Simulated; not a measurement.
Consider a (001) superlattice of 3 unit cells of SrVO3 and 3 of NaNbO3 (both in the cubic perovskite type), in-plane lattice that of SrVO3; the cell holds Sr3O18V3Na3Nb3 (NaNbO3 held in this type, which need not be the stable form; untilted, as the cell's symmetry holds it, where a distortion can lie lower; relaxed along the normal and ending in the polar group P4mm, so no longer cubic).

The numbers are results of PBE (plane waves to 420 eV, PAW), not measurements. Spin–orbit coupling is left out; the runs are not spin-polarised. Its k-point mesh 10×10×2, Fermi–Dirac width 0.05 eV.

Question: Predict its period.

Answer: 
```
Item                                                                                      Result
-------------------------------------------------------------------------  ---------------------
period                                                                                   24.35 Å
in-plane lattice vector                                                                  3.858 Å
strain of bulk NaNbO3 held on this lattice, in plane and along the normal  -2.97 %, then +1.15 %
```

In the superlattice, Nb sits off-centre from its oxygens along the normal, and the NaNbO3 layers are longer than the strain of the bulk alone would make them.
